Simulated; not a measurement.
Take Ca(OH)2 (space group P-3m1, No. 164; a = 3.5612 Å, c = 4.7677 Å; layered) as the base.

Levels (PAW): PBEsol (420 eV, scalar-relativistic without spin-orbit coupling); HSE06 (420 eV, spin-orbit coupling left out).

The geometry is relaxed with PBEsol.

| Property | Value |
|---|---|
| PBEsol lowest conduction level above the VBM at special points | Γ 4.19 eV; A 5.84 eV; M 5.88 eV |

### Question
What does HSE06 give at this geometry for the lowest conduction level above the VBM at special points?

### Answer
The lowest conduction level above the VBM at special points becomes Γ 6.11 eV; A 7.84 eV; M 7.93 eV (PBEsol: Γ 4.19 eV; A 5.84 eV; M 5.88 eV).

Single points use the geometry relaxed with PBEsol. The levels and masses belong to the bands next to the band gap. Whether these cells are dynamically stable was not tested. No dispersion term is included in the PBEsol runs.
